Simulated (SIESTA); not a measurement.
A self-consistent single point of Li2Mg (Cmcm, 6 atoms in the cell) with SIESTA.

Computed with LDA PW92, numerical atomic orbitals DZP, PseudoDojo LDA standard norm-conserving potentials (rewritten from UPF to PSML) (SIESTA 5.4.2).

```
Li2Mg
1.0
    1.64532    -7.42299     0.00000
    1.64532     7.42299     0.00000
    0.00000     0.00000     4.90307
Li Mg
4 2
Direct
  0.59219   0.40781   0.75000
  0.40781   0.59219   0.25000
  0.25318   0.74682   0.75000
  0.74682   0.25318   0.25000
  0.92304   0.07696   0.75000
  0.07696   0.92304   0.25000
```

Reference input (self-consistent single point, DFT, GGA PBEsol, numerical atomic orbitals DZP, PseudoDojo PBEsol standard norm-conserving potentials (rewritten from UPF to PSML)): XC.functional = GGA; XC.authors = PBEsol; potentials = PseudoDojo PBEsol standard; PAO.BasisSize = DZP; PAO.EnergyShift = 0.01 Ry; MeshCutoff = 350 Ry; kgrid.MonkhorstPack = 8 8 6; OccupationFunction = FD; ElectronicTemperature = 1578.21 K; PAO.Polarization.NonPerturbative = true; MaxSCFIterations = 150; SCF.Mixer.Method = Broyden. This run's input differs from it in these lines:

```diff
@@ -1,2 +1,2 @@
-# files in the folder: Li.psml Mg.psml (PseudoDojo PBEsol standard)
+# files in the folder: Li.psml Mg.psml (PseudoDojo LDA standard)
 SystemName  Li2Mg
@@ -26,4 +26,4 @@
 
-XC.functional                GGA
-XC.authors                   PBEsol
+XC.functional                LDA
+XC.authors                   PW92
 PAO.BasisSize                DZP
```

The program printed (abridged):

```
        iscf     Eharris(eV)        E_KS(eV)     FreeEng(eV)     dDmax    Ef(eV) dHmax(eV)
   scf:    1    -3973.743301    -3995.480353    -3995.652650  1.656117 -5.372509  8.308780
   scf:    2    -3998.441637    -3998.025211    -3998.198957  0.115131 -5.365574  3.876490
   scf:    3    -3998.251142    -3998.145861    -3998.320348  0.019517 -5.375266  2.930763
   scf:    4    -3998.300660    -3998.243929    -3998.416562  0.053086 -5.405813  0.218513
   scf:    5    -3998.246772    -3998.245564    -3998.418780  0.004317 -5.408850  0.155737
   [... 3 lines left out ...]
   scf:    9    -3998.246302    -3998.246293    -3998.419989  0.000116 -5.414411  0.003660
   scf:   10    -3998.246306    -3998.246300    -3998.419989  0.000074 -5.414579  0.002064
   scf:   11    -3998.246305    -3998.246302    -3998.419989  0.000032 -5.414656  0.001372
   scf:   12    -3998.246306    -3998.246304    -3998.419989  0.000018 -5.414708  0.000887
SCF Convergence by DM+H criterion
max |DM_out - DM_in|         :     0.0000180431
max |H_out - H_in|      (eV) :     0.0008871253
SCF cycle converged after 12 iterations

Using DM_out to compute the final energy and forces

siesta: E_KS(eV) =            -3998.2463

siesta: E_KS - E_eggbox =     -3998.2463

siesta: Atomic forces (eV/Ang):
     1   -0.000000    0.037304    0.000000
     2   -0.000000   -0.037304    0.000000
     3    0.000000    0.036659    0.000000
     4    0.000000   -0.036659    0.000000
     5    0.000000   -0.033664   -0.000000
     6    0.000000    0.033664   -0.000000
   Tot    0.000000   -0.000000    0.000000
   Max    0.037304
   Res    0.020733    sqrt( Sum f_i^2 / 3N )
   Max    0.037304    constrained

   [... lines left out ...]
siesta: FreeEng =     -3998.419989
siesta: Cell volume =        119.763925 Ang**3
siesta:          -6.71355991         -9.34184477  kBar
   [... lines left out ...]
   6  9.887   1.987   0.813  -0.012   2.014   2.015   2.015   0.346   0.360
              0.348

mulliken: Qtot =       32.000

Mulliken Atomic Populations:
Atom #   charge [q] valence [e]  Species
     1    -0.093583    3.093583  Li
     2    -0.093583    3.093583  Li
     3    -0.019816    3.019816  Li
     4    -0.019816    3.019816  Li
     5     0.113398    9.886602  Mg
     6     0.113398    9.886602  Mg
 Total    -0.000000
```

The run converged in 12 iterations. Against the reference run the pressure goes from 0.53 to -0.67 GPa and the largest force goes from 0.055 to 0.037 eV/Å.

The starting cell comes from a database of computed structures (which also holds hypothetical and non-ambient phases and stackings), without a prior relaxation at this level. Values carry the incompleteness of an atom-centred basis.

Cost on one core of a shared machine: roughly 3 min.
